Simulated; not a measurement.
Take CdSe in the wurtzite structure (space group P6_3mc, No. 186; a = 4.302 Å, c = 7.021 Å) as the base. Axes: x lies along a and z along c of the hexagonal cell.

Computed with PBEsol (PAW, spin-orbit coupling left out).

The change: a pure shear with ε_xz = ε_zx = 0.0188, atoms relaxed at fixed cell.

### Question
Estimate the effect on the stress and energy relative to the base.

### Answer
The stress (xx, yy, zz, yz, xz, xy; compression positive) comes out as (-0.03, 0.00, 0.00, 0.00, -0.49, 0.00) GPa; the energy increases by 1.6 meV/atom.

The cells carry an imposed strain or load. No phonon test of stability was made.
